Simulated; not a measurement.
Start from BeS in the zinc blende structure (space group F-43m, No. 216).

```
CELL_PARAMETERS angstrom
      0.00000     2.43799     2.43799
      2.43799     0.00000     2.43799
      2.43799     2.43799     0.00000
ATOMIC_POSITIONS crystal
  S  0.75000 0.75000 0.75000
  Be 0.00000 0.00000 0.00000
```

Cartesian axes are those of the cell as printed.

Calculations: DFT with PBE, PAW potentials and a 420 eV plane-wave cutoff, no SOC.

For the base:

```
Property                            Result
---------------------  -------------------
Smallest direct gap                5.61 eV
Valence-band top at Γ  0.00, 0.00, 0.00 eV
```

Perturbation: uniaxial stress, 3 GPa compression along z, with the cell and atoms free to relax against it.

Task: Predict the new hole mass, smallest direct gap, strain response and valence-band top at Γ.

Result: The hole mass is 0.34 mₑ along z, 0.55 mₑ across (at Γ); the smallest direct gap decreases by 0.09 eV (5.61 eV → 5.52 eV); the strain response (xx, yy, zz) amounts to (+0.74, +0.74, −2.50) %; the valence-band top at Γ (three highest levels, from the VBM) goes from 0.00, 0.00, 0.00 eV to 0.00, -0.16, -0.16 eV.

Masses are band curvatures over ±0.01 Å⁻¹ around the edge. Beyond what the load breaks, stability against distortions was not tested.
